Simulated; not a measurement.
Consider a periodic stack without vacuum, hcp Ti (0 0 1) on beta Ga2O3 (-2 0 1) (film strained to the substrate, faces as cut): substrate slab Ga12O18, film Ti12, surface cells [[-2, -1], [-1, -1]] and [[0, -1], [3, 1]], film strained by -2.0 and +4.9 %, faces Ga/Ga and Ti/Ti as cut (like faces can put a slab off its formula). Its start:

```xyz
42
Lattice="3.0820 -0.0006 -0.0978 1.5407 7.4825 -0.1164 -1.1801 -2.0943 24.7317" Properties=species:S:1:pos:R:3 pbc="T T T"
Ga     3.0300     6.3690     4.4691
Ga     2.8636     4.9649    -1.8417
Ga     2.9661     1.2162     2.7082
Ga     1.4278     3.9365     2.8115
Ga     3.1841     2.9146     9.3157
Ga     3.0749     2.8817     5.6485
Ga     1.5964     5.2604     7.5012
Ga     1.5893     0.5400     7.4911
Ga    -1.0308    -0.6827    16.3324
Ga     0.2106    -0.4360    10.4816
Ga     1.8846     1.7399    12.4581
Ga     3.3180     4.6663    11.9235
O      1.4582     0.5512     3.7822
O      2.9383     4.3602     1.4723
O      1.4050     2.1662     1.7010
O      3.0087     3.0053     3.7656
O      1.3653     7.5605     1.0893
O      1.4689     5.5161     3.8972
O      3.1699     4.5840     8.4752
O      3.0976     1.2132     6.4482
O      3.1024     6.2459     6.3734
O      0.0999    -0.4287     8.6155
O      1.5518     3.7626     6.2401
O      1.6280     1.9886     8.8537
O      3.4662     1.4402    13.5277
O      1.7514     5.3219    11.1218
O      3.2620     2.8531    11.2766
O      0.3798     3.3825    15.7219
O      1.7776     0.2759    11.2080
O      3.3840     4.9487    13.7160
Ti     0.4664     1.4188    15.6335
Ti     1.9115     4.6885    15.1044
Ti    -2.4346    -1.5108    18.4044
Ti     1.8762     1.1653    18.4373
Ti     0.3795     3.5835    17.6443
Ti    -0.5791    -0.8819    20.5606
Ti     0.2688     1.7050    20.8993
Ti     1.7083     3.8925    20.0801
Ti    -1.4149     0.1349    22.9837
Ti     3.3011     1.5724    24.7901
Ti    -0.0429     5.0086    22.3036
Ti     0.1486    -1.3909    24.9117
```

The start was prepared with a machine-learned potential and ten earlier steps of this PBE relaxation, so it already lies close to the result, which is one local minimum, with the in-plane cell held and forces under 0.04 eV/Å; the film can end far from its bulk form.

These are PBE (plane waves to 420 eV, PAW) values and carry that method's errors. No spin–orbit coupling; the runs are not spin-polarised; PBE gaps are too small against experiment. Its k-point mesh 9×4×1, Fermi–Dirac width 0.05 eV.

Task: Work out the geometry of the relaxed interface from the nearly relaxed coordinates above (a negative gap means that the two sides interpenetrate).

Result: 
```
Item                                                                                         Result
--------------------------------------------------------------------------------  -----------------
interface area                                                                              23.1 Å²
period                                                                                      24.66 Å
gaps between the outermost planes at the two interfaces                           -1.09 and -1.93 Å
Ga–Ti contacts across the interfaces within 1.22 times the sum of covalent radii    18, mean 2.80 Å
O–Ti contacts across the interfaces within 1.22 times the sum of covalent radii     13, mean 2.05 Å
```
